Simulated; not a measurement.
```xyz
16
Lattice="0.0079 6.1524 6.1454 6.1449 0.0087 6.1446 6.1462 6.1529 0.0074" Properties=species:S:1:pos:R:3 pbc="T T T"
Sn    -0.0322    -0.0427    -0.0285
Pb     3.0542     3.0354    -0.0218
Pb     3.0597    -0.0281     3.0639
Sn     6.1452     3.0466     3.0758
Pb    -0.0131     3.0380     3.0578
Sn     3.0634     6.1103     3.0854
Sn     3.0609     3.0361     6.1177
Pb     6.1260     6.1250     6.1229
Se     3.1230     3.1497     3.1336
Se     6.1319     6.1608     3.0723
Se     6.1361     3.0905     6.1177
Se     9.2816     6.2352     6.1838
Se     3.0746     6.1640     6.1156
Se     6.2050     9.3032     6.1889
Se     6.2009     6.2317     9.2793
Se     9.2071     9.2421     9.2148
```

The mixing enthalpy is taken against the end members in the rock salt type (which need not be the stable form of SnSe), relaxed in the same cell and mesh, with SnSe held in the symmetric form, which may not be a minimum.

Methods: PBE (plane waves to 420 eV, PAW); PBE with spin-orbit coupling (plane waves to 420 eV, PAW). Geometries and values that name no level are of the first. Values not marked SOC have no spin–orbit coupling. Its k-point mesh 4×4×4, Fermi–Dirac width 0.01 eV.

Q: Give the composition and order of this alloy cell, and its volume, bond lengths, mixing enthalpy and gap.

A: A 16-atom cell of (Pb,Sn)Se started in the rock salt structure, site fractions Pb 0.500, Sn 0.500, short-range order 0.00 among the nearest mixed sites of the first mixed sublattice (0 is the value of a random mix, a negative value favours unlike neighbours) but -1.00 among the second-nearest, which are all unlike, so the cell is ordered and not random, space group P1 at the end.
The volume per atom is 28.99 Å³ and the Se–Sn bonds (within 1.22 times the sum of covalent radii) is 3.040 Å on average, from 2.955 to 3.128 (24). The Pb–Se bonds (within 1.22 times the sum of covalent radii) comes out as 3.106 Å on average, from 3.024 to 3.193 (24). The mixing enthalpy per site of the mixed sublattice comes out as 10 meV and the departure of the mean lattice parameter from Vegard's line is under 0.15 %, inside the noise of the relaxations. The PBE gap over the mesh and listed points off it is 0.06 eV and the PBE+SOC gap over the mesh and listed points off it comes out as 0.26 eV. Smaller gaps may lie between the sampled points.
